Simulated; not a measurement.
```
C49Si12
1.0
    6.68068    -0.00179     0.12060
    3.33852     5.78268     0.24647
    1.57198    -1.24848    27.59468
C Si
98 24
Direct
  0.11795   0.95632   0.02740
  0.82559   0.74894   0.03519
  0.39942   0.47490   0.03482
  0.54830   0.61174   0.03872
  0.82205   0.50286   0.03200
  0.61120   0.22373   0.03243
  0.56384   0.01766   0.03245
  0.10606   0.93838   0.08574
  0.82809   0.78080   0.08989
  0.26891   0.49963   0.08929
  0.52776   0.65138   0.09282
  0.94613   0.37987   0.08687
  0.67356   0.21776   0.08948
  0.41499   0.06718   0.08816
  0.71504   0.41136   0.10942
  0.43882   0.26423   0.11001
  0.86420   0.98140   0.10568
  0.15081   0.12879   0.10217
  0.58160   0.83478   0.11009
  0.28804   0.70161   0.10912
  0.01261   0.55047   0.10658
  0.70123   0.41189   0.16465
  0.41673   0.26929   0.16497
  0.84605   0.98422   0.16320
  0.13133   0.13024   0.16204
  0.56026   0.84094   0.16499
  0.26964   0.70301   0.16457
  0.99138   0.55412   0.16356
  0.31358   0.89296   0.18243
  0.02827   0.74839   0.18266
  0.45629   0.46300   0.18318
  0.74519   0.60321   0.18283
  0.17236   0.31877   0.18243
  0.88776   0.17544   0.18192
  0.60189   0.03269   0.18305
  0.29469   0.89573   0.23861
  0.00930   0.75150   0.23883
  0.43808   0.46616   0.23889
  0.72551   0.60748   0.23884
  0.15284   0.32222   0.23867
  0.86863   0.17881   0.23845
  0.58251   0.03647   0.23885
  0.90934   0.37046   0.25743
  0.62337   0.22823   0.25727
  0.05117   0.94285   0.25745
  0.33702   0.08589   0.25735
  0.76555   0.79980   0.25763
  0.47971   0.65785   0.25730
  0.19415   0.51437   0.25747
  0.89015   0.37406   0.31349
  0.60412   0.23148   0.31325
  0.03219   0.94608   0.31360
  0.31794   0.08897   0.31333
  0.74601   0.80361   0.31363
  0.46055   0.66135   0.31340
  0.17557   0.51767   0.31361
  0.50022   0.85361   0.33230
  0.21677   0.71026   0.33237
  0.64519   0.42316   0.33171
  0.93144   0.56665   0.33201
  0.36011   0.27926   0.33209
  0.07455   0.13641   0.33227
  0.78701   0.99498   0.33226
  0.48069   0.85710   0.38872
  0.19780   0.71370   0.38883
  0.62605   0.42665   0.38728
  0.91221   0.57086   0.38770
  0.34092   0.28192   0.38826
  0.05533   0.13970   0.38860
  0.76802   0.99846   0.38847
  0.09597   0.33221   0.40628
  0.81045   0.18963   0.40626
  0.23742   0.90514   0.40931
  0.52367   0.04442   0.40830
  0.95377   0.76395   0.40687
  0.66645   0.62032   0.40509
  0.38226   0.47377   0.40613
  0.07425   0.33918   0.46165
  0.79022   0.19570   0.46167
  0.21472   0.90997   0.47097
  0.50635   0.04550   0.46697
  0.93618   0.76731   0.46286
  0.64915   0.62239   0.45910
  0.36463   0.47328   0.46130
  0.70407   0.79684   0.48246
  0.41572   0.65274   0.48201
  0.82629   0.39288   0.47833
  0.12111   0.52930   0.47947
  0.54865   0.23713   0.48077
  0.25189   0.11453   0.48659
  0.96086   0.96778   0.48569
  0.79000   0.67309   0.53493
  0.49584   0.53818   0.53243
  0.73845   0.48474   0.53153
  0.07475   0.51636   0.53364
  0.57327   0.24671   0.53473
  0.17424   0.23918   0.54183
  0.83721   0.05785   0.54136
  0.91936   0.90462   0.60890
  0.39336   0.17599   0.58549
  0.59670   0.50432   0.62954
  0.26372   0.59527   0.57999
  0.65447   0.79510   0.59682
  0.91167   0.25370   0.57188
  0.55100   0.23589   0.73102
  0.91544   0.57478   0.72200
  0.23209   0.92453   0.72024
  0.90057   0.92764   0.69599
  0.25283   0.24430   0.68439
  0.57458   0.56488   0.71013
  0.19219   0.59124   0.83920
  0.52770   0.90206   0.83997
  0.87053   0.24563   0.83804
  0.53352   0.23972   0.81738
  0.87968   0.57816   0.80933
  0.20658   0.91733   0.80521
  0.87799   0.22389   0.00010
  0.11674   0.69384   0.00258
  0.41330   0.89096   0.00203
  0.13210   0.73255   0.91841
  0.38235   0.88793   0.91855
  0.97436   0.13779   0.91724
```

The first 98 atoms are the substrate (C-dia), the rest the film (Si).

Levels used, each named beside its values: PBE (plane waves to 420 eV, PAW); HSE06 (plane waves to 420 eV, PAW). Geometries and values that name no level are of the first. Spin–orbit coupling is left out; PBE gaps are too small against experiment. Its k-point mesh 4×4×1, Fermi–Dirac width 0.05 eV. HSE06 ran on meshes of its own (9×9×9, 3×3×5); its edges and gaps are taken over the mesh and over extra points off it, mostly where PBE has its edges.

Question: Describe the bonding at the interfaces and give the band alignment.

Answer: A periodic stack without vacuum, silicon (1 1 1) on diamond (1 1 1) (film strained to the substrate, started from cuts of the bulks and a machine-learned relaxation): substrate slab C98, film Si24, surface cells [[-2, 3], [-3, 1]] and [[1, -2], [2, -1]], film strained by -0.3 and -0.3 %, outermost planes C/C and Si/Si as cut, which need not be the usual terminations.
The interface area is 38.7 Å². The period comes out as 27.59 Å. The gaps between the outermost planes at the two interfaces is 0.83 and 0.68 Å and the C–Si contacts across the interfaces within 1.22 times the sum of covalent radii comes out as 18, mean 1.92 Å. The valence offset, film less substrate (PBE) is -0.01 eV. The valence offset, film less substrate (HSE06 edges on the PBE line-up) is +0.27 eV and the conduction offset (HSE06 edges on the PBE line-up) is -3.86 eV. The silicon film is thin and strongly rearranged from its bulk planes, so these offsets are rough and belong to this stack, not to a thick, well-ordered junction. The spin-polarised check at this geometry is falls back to no moment.
